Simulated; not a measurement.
Surface: Si(100) 2x1 dimer surface, one row of 4 dimers, 5 layers, bottom layer H-capped and fixed, every top atom capped by H; cell 7.7 x 15.3 Å; H removed to leave two neighbouring bare sites; about 5 Å thick over its heavy atoms, 24 atoms held; the lower dihydride is canted and the layers over it are shifted sideways by a few tenths of an Å, alike in all states. Computed with PBE-D3(BJ) (plane waves to 420 eV, PAW). Sampling: 2x1x1 k points. The slab states were run without spin polarisation. Results hold for this slab, coverage and mesh. Energies are static: no zero-point or thermal part.

Step: H2O dissociates at its O-H bond, O on Si and H on Si (intradimer). Start, atoms near the reaction:

```csv
atom,x (Å),y (Å),z (Å)
Si(5),1.070,6.458,6.428
Si(7),4.698,6.356,6.375
Si(32),1.514,8.305,7.857
Si(34),3.818,8.310,7.315
Si(36),1.063,10.145,6.422
Si(38),4.687,10.250,6.337
O(a0),4.431,8.416,9.247
H(a1),3.534,8.490,9.664
H(a2),4.891,9.266,9.408
```

An image on its path:

| atom | x (Å) | y (Å) | z (Å) |
|---|---|---|---|
| Si(5) | 1.053 | 6.397 | 6.435 |
| Si(7) | 4.704 | 6.364 | 6.388 |
| Si(32) | 1.643 | 8.310 | 7.693 |
| Si(34) | 3.996 | 8.320 | 7.469 |
| Si(36) | 1.051 | 10.209 | 6.425 |
| Si(38) | 4.698 | 10.254 | 6.357 |
| O(a0) | 4.259 | 8.303 | 9.172 |
| H(a1) | 2.398 | 8.348 | 9.097 |
| H(a2) | 4.445 | 9.163 | 9.578 |

Q: Which atoms feel the largest forces, and does the image come before the top or after it?

A: 
| atom | Fx | Fy | Fz (eV/Å) |
|---|---|---|---|
| H(a1) | -1.71 | -0.09 | -0.40 |
| O(a0) | 0.87 | -0.08 | -0.24 |
| Si(34) | 0.33 | 0.03 | 0.40 |
The image lies after the top, -0.54 eV over the start.
